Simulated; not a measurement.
Base system: CdF₂ in the fluorite structure (space group Fm-3m, No. 225).

```xyz
3
Lattice="0.0000 2.7407 2.7407 2.7407 0.0000 2.7407 2.7407 2.7407 0.0000" Properties=species:S:1:pos:R:3 pbc="T T T"
Cd     0.0000     0.0000     0.0000
F      1.3704     1.3704     1.3704
F      4.1111     4.1111     4.1111
```

Cartesian axes are those of the cell as printed.

Level of theory: DFT with PBE, PAW potentials and a 420 eV plane-wave cutoff, scalar-relativistic without spin-orbit coupling.

Before the change:

```
Item                                    Value
-----------------------------  --------------
Electron mass                  0.38 mₑ (at Γ)
Shortest interatomic distance         2.374 Å
Smallest direct gap                   3.47 eV
```

The change: tensor shear ε_xy = +1.14 % (engineering shear γ = 0.0228), atoms relaxed at fixed cell.

Problem. Predict the new electron mass.

Solution. The electron mass stays 0.38 mₑ (at Γ).

Problem. How does this affect the shortest interatomic distance?

Solution. The shortest interatomic distance drops by 0.0154 Å, from 2.374 Å to 2.358 Å.

Problem. Estimate the effect on the stress.

Solution. The stress (xx, yy, zz, yz, xz, xy; compression positive) comes out as (0.04, 0.04, 0.04, 0.00, 0.00, -0.37) GPa.

Problem. What happens to the smallest direct gap?

Solution. The smallest direct gap decreases by 0.04 eV, from 3.47 eV to 3.43 eV.

Problem. Predict the new energy relative to the base.

Solution. The energy grows by 0.4 meV/atom.

The cells carry an imposed strain or load. Effective masses come from finite differences of ±0.01 Å⁻¹. Whether these cells are dynamically stable was not tested.
